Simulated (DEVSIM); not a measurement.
Structure: abrupt In0.49Ga0.51P n-p junction, at 400 K.

Layer 1 from the left is In0.49Ga0.51P, thickness (μm) 1.60, Nd (cm⁻³) 5.1e16, τn (s) 3.9e-9, τp (s) 3.9e-9. Layer 2 from the left is In0.49Ga0.51P, thickness (μm) 14.0, Na (cm⁻³) 3.9e17, τn (s) 3.9e-9, τp (s) 3.9e-9.

Left contact: ohmic. Right contact: ohmic. Voltage is applied to the left contact. Recombination: SRH at mid-gap, radiative. Mobility is μmin + (μ − μmin)/(1 + (N/Nref)^α).

Constants are typed, rounded textbook-type inputs, not results; the design itself was drawn at random and stands for no fabricated device. Values at 300 K; Nc and Nv go as T^1.5, mobilities as T to minus their exponent, the gap by Varshni's rule with the affinity fixed.

In0.49Ga0.51P: gap (eV) 1.89, affinity (eV) 4, permittivity 11.8, Nc (cm⁻³) 9e17, Nv (cm⁻³) 1.3e19, μn (cm²/Vs) 1500, μp (cm²/Vs) 80, μn,min 400, μp,min 15, Nref,n 2e16, Nref,p 1.5e17, αn 0.7, αp 0.8, T exponent of μn 1.66, T exponent of μp 2, B (cm³/s) 1e-10, Varshni α (eV/K) 0.0005, Varshni β (K) 250.

Simulated with DEVSIM: 1D drift-diffusion, Boltzmann statistics, complete ionisation; no tunnelling, impact ionisation, image-force lowering or self-heating.

Task: What does the simulation give for the dark forward voltage at 1 A/cm², the largest field in the device at zero bias?

Result: dark forward voltage at 1 A/cm² 1.335 V; largest field in the device at zero bias 150000 V/cm.
